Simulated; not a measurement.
## CrPdO2, response to strain

The reference is CrPdO2 (space group R-3m, No. 166; a = 2.9681 Å, c = 18.1397 Å (hexagonal axes); ferromagnetic; a model cell, its experimental status unchecked; relaxed with 0.1 eV smearing). Axes: x lies along a and z along c of the hexagonal cell.

Strains are applied to the cell and any free atomic positions relax; under biaxial strain the out-of-plane vector relaxes too.

The values are results of PBE (PAW, no spin-orbit coupling), not measurements.

Notes on the quantities. pressure: mean of the normal stresses, compression positive; energy relative to the base: free energy F.

| variant | shortest interatomic distance | pressure | energy relative to the base | largest site moment |
|---|---|---|---|---|
| base | 3.742 bohr | 0.0 GPa | 0 meV/atom | 2.31 μB |
| biaxial strain −0.81 %, plane normal [001], relaxed out of plane | 3.730 bohr | 1.5 GPa | +1.3 meV/atom | 2.29 μB |
| isotropic strain −2.70 % | 3.652 bohr | 18.1 GPa | +48 meV/atom | … |
| isotropic strain −2.22 % | 3.668 bohr | 14.4 GPa | +32 meV/atom | 2.24 μB |
| isotropic strain +1.75 % | 3.797 bohr | -8.3 GPa | +17 meV/atom | 2.35 μB |
| isotropic strain +2.24 % | 3.812 bohr | -10.2 GPa | … | 2.36 μB |
| isotropic strain +5.67 % | 3.912 bohr | -19.7 GPa | +151 meV/atom | 2.44 μB |
| uniaxial strain ε_zz = +2.70 % | 3.769 bohr | -5.5 GPa | +11 meV/atom | 2.31 μB |

**Question.** Fill in the withheld entries from the trend.

**Answer.** 
- isotropic strain −2.70 %, largest site moment: 2.23 μB
- isotropic strain +2.24 %, energy relative to the base: +27 meV/atom

No phonon test of stability was made. No Hubbard U is applied and the magnetic state is the run's own (CrPdO2 ferromagnetic); other magnetic orders, which need larger cells, were not tried and can change the gap.
